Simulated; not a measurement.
Consider MoSe2 in the 2H-MoS2 type structure (space group P6_3/mmc, No. 194; a = 3.305 Å, c = 13.096 Å; layered, stacked along the Cartesian z axis).

Structures relaxed with r2SCAN+rVV10, no spin-orbit coupling.

Base:

Simulated powder pattern, Cu Kα, λ = 1.54184 Å (kinematic, ideal powder, no thermal factors, no anomalous dispersion; the 10 strongest lines at most, above 2 %, up to 2θ = 90°):

| 2θ (°) | I/Imax (%) | hkl |
|---|---|---|
| 13.52 | 55 | (002) |
| 31.25 | 40 | (100) |
| 37.57 | 100 | (103) |
| 47.03 | 48 | (105) |
| 55.61 | 30 | (110) |
| 56.19 | 9.7 | (008) |
| 69.06 | 16 | (203) |
| 75.73 | 11 | (205) |
| 83.04 | 19 | (118) |
| 89.07 | 9.2 | (1 0 11) |

Modification: a fraction x = 0.375 of the Se sites is given to Ir, ordered in a cell of 12 atoms (starting symmetry P3m1) and fully relaxed.

Starting cell:

```yaml
crystal:
  lattice:
    - [-1.58827, -2.75097, 0.00000]
    - [-1.58827, 2.75097, 0.00000]
    - [0.00000, 0.00000, -25.17042]
  atoms:
    - { symbol: Mo, position: [0.66667, 0.33333, 0.87500] }
    - { symbol: Mo, position: [0.66667, 0.33333, 0.37500] }
    - { symbol: Mo, position: [0.33333, 0.66667, 0.62500] }
    - { symbol: Mo, position: [0.33333, 0.66667, 0.12500] }
    - { symbol: Se, position: [0.66667, 0.33333, 0.68828] }
    - { symbol: Se, position: [0.66667, 0.33333, 0.18828] }
    - { symbol: Ir, position: [0.33333, 0.66667, 0.93828] }
    - { symbol: Ir, position: [0.33333, 0.66667, 0.43828] }
    - { symbol: Se, position: [0.33333, 0.66667, 0.81172] }
    - { symbol: Se, position: [0.33333, 0.66667, 0.31172] }
    - { symbol: Ir, position: [0.66667, 0.33333, 0.56172] }
    - { symbol: Se, position: [0.66667, 0.33333, 0.06172] }
```

**Question.** Where do the lines fall after the change?

**Answer.** 
Simulated powder pattern, Cu Kα, λ = 1.54184 Å (kinematic, ideal powder, no thermal factors, no anomalous dispersion; the 10 strongest lines at most, above 2 %, up to 2θ = 90°):

| 2θ (°) | d (Å) | I/Imax (%) | hkl |
|---|---|---|---|
| 6.72 | 13.145 | 100 | (002) |
| 10.09 | 8.763 | 8.6 | (003) |
| 33.82 | 2.650 | 31 | (100) |
| 34.52 | 2.598 | 8.1 | (012) |
| 39.75 | 2.268 | 98 | (016) |
| 41.21 | 2.191 | 11 | (0 0 12) |
| 43.89 | 2.063 | 19 | (108) |
| 60.50 | 1.530 | 23 | (110) |
| 74.86 | 1.268 | 15 | (206) |
| 75.84 | 1.254 | 11 | (1 1 12) |

The indices refer to each structure's own conventional cell; one index is shown for lines that coincide. The second table starts at (002): the (001) line of the changed cell, at a still lower angle, is left out although it is not weak. The space group is now P3m1 (No. 156).

Each cell is one ordered arrangement of few atoms, which overstates ordering effects compared with a random alloy. Stability against distortions was not tested. The final runs are not spin-polarised. An odd electron count without spin: Mo4Ir3Se5.
